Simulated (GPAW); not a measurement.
**A short convergence ladder for InBi (P4mm, 4 atoms in the cell)**

```xyz
4
Lattice="4.9256 0.0000 0.0000 0.0000 4.9256 0.0000 0.0000 0.0000 5.2379" Properties=species:S:1:pos:R:3 pbc="T T T"
In     2.4628     2.4628     0.0000
In     0.0000     0.0000     0.0000
Bi     2.4628     0.0000     1.9357
Bi     0.0000     2.4628     3.3522
```

Base method: LDA (Perdew-Wang 92), real-space grid, GPAW PAW datasets LDA (gpaw-data 1.0.1) (GPAW).

Base settings: mode = fd; h = 0.2 Å; xc = LDA; kpts = 3 3 3; mesh shift (steps) = 0 0 0; occupations.name = methfessel-paxton; occupations.width = 0.1 eV; occupations.order = 0; nbands = -12; convergence.forces = 0.001 eV/Å.

Core times come from one kind of shared machine, to one figure; runs under 30 s give none.

**The k-point mesh**

The second cell is the first with its lattice scaled by 0.98.

Only quantities that move along the ladder and can be compared are tabulated.

```tsv
kpts	free energy less the last step's (meV/atom)	energy of the compressed cell less the first (meV/atom)	largest difference of a force vector from the last step's (eV/Å)	core time / last (rough)
1 1 1	1072.66	99.31	3.843	–
2 2 1	394.24	0.71	0.179	0.4
2 2 2	107.46	-26.39	0.093	0.9
3 3 2	-43.64	-43.11	0.527	0.9
3 3 3	0.00	-32.75	0.000	1
```

Coarsest kpts that holds the energy of the compressed cell less the first within 2 meV/atom: not settled: the last two steps still differ by 10 meV/atom, over half the tolerance, so the ladder does not show it.

Coarsest kpts that holds the forces within 0.02 eV/Å: not settled: the last two steps still differ by 0.53 eV/Å, over half the tolerance, so the ladder does not show it.

Coarsest kpts that holds the free energy within 5 meV/atom: not settled: the last two steps still differ by 44 meV/atom, over half the tolerance, so the ladder does not show it.

On the base run: the starting cell comes from a database of computed structures (which also holds hypothetical and non-ambient phases and stackings), without a prior relaxation at this level. Its lattice was rescaled by up to half a per cent. One atom was moved a little off its site on purpose. Without a gap this mesh is coarse (it stands for a supercell whose shortest vector is 15 Å).
